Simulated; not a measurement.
Start from YN in the rock salt structure (space group Fm-3m, No. 225; a = 4.906 Å). Axes: x, y, z lie along the cube axes.

Level of theory: PBE, PAW, 420 eV (scalar-relativistic without spin-orbit coupling).

For the base:

Valley order: X along ⟨100⟩ 0.21 eV
Electron mass: 1.3 mₑ along k, 0.11 mₑ across (at X)
Valence-band top at Γ: 0.00, 0.00, 0.00 eV

The change: biaxial strain +3.00 %, plane normal [001], relaxed out of plane (Cartesian); in-plane vectors clamped, the third vector and the atoms free.

**Question.** Estimate the effect on the valley order, electron mass, in-plane stress and valence-band top at Γ.

**Answer.** The valley order (the lowest conduction-band minima on the path, energy above the VBM, named in the base's zone) becomes X along [001] 0.08 eV; X along [100] 0.22 eV (base: X along ⟨100⟩ 0.21 eV); the electron mass changes from 1.3 mₑ along k, 0.11 mₑ across (at X) to 1.3 mₑ along k, 0.13 mₑ across (at X); the mean in-plane stress (compression positive) amounts to -8.7 GPa; the valence-band top at Γ (three highest levels, from the VBM) changes from 0.00, 0.00, 0.00 eV to 0.00, -0.17, -0.17 eV.

The levels and masses belong to the bands next to the band gap. Masses are band curvatures over ±0.01 Å⁻¹ around the edge. Along k means along the line from Γ to the band edge. Whether these cells are dynamically stable was not tested.
